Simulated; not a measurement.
ZnO under load (space group P6_3mc), PBE with spin-orbit coupling, rigid bands run with an electronic-structure code. Condition of this run: hydrostatic pressure of 8.8 GPa (compression positive) (the target of the relaxation). Band gap 0.86 eV, N_c = 1.76e18 cm⁻³ and N_v = 6.84e19 cm⁻³ at 300 K, conductivity masses along z (a = (3.17, 0.00, 0.00) Å; b = (-1.59, 2.75, 0.00) Å; c = (0.00, 0.00, 5.12) Å) of 0.180 mₑ (electrons) and 2.76 mₑ (holes). Take k_BT = 0.02585 eV.

### Question
What thermal injection velocity √(2k_BT/πm) limits a ballistic channel along the direction named?

### Answer
1.27e7 cm/s for electrons and 3.24e6 cm/s for holes, a ratio of √(m_h/m_e) = 3.92, for dilute carriers.

### Question
What built-in voltage has an abrupt junction with N_A = 1e17 and N_D = 1e17 cm⁻³, all dopants ionised?

### Answer
V_bi = E_g/e − (k_BT/e) ln(N_c N_v/(N_A N_D)) = 0.86 − 0.02585 × 9.40 = 0.62 V, for the computed gap.

### Question
A film of it is 8 nm thick, with its normal along the direction named. Estimate the confinement energies in an infinite well.

### Answer
ħ²π²/(2m t²) = 0.376 eV·nm²/(m/mₑ × t²) gives 32.6 meV for electrons and 2.13 meV for holes, so the gap would widen to about 0.89 eV. Finite barriers and nonparabolic bands lower this, and with several valleys or bands the heaviest mass along the normal sets the lowest level, not this average.

Rigid bands with the computed gap, which PBE puts far below the measured one in ZnO, so a real junction's built-in voltage and a real film's gap would be much larger; masses take one relaxation time for all states. Geometry: cell and atoms relaxed with PBEsol.
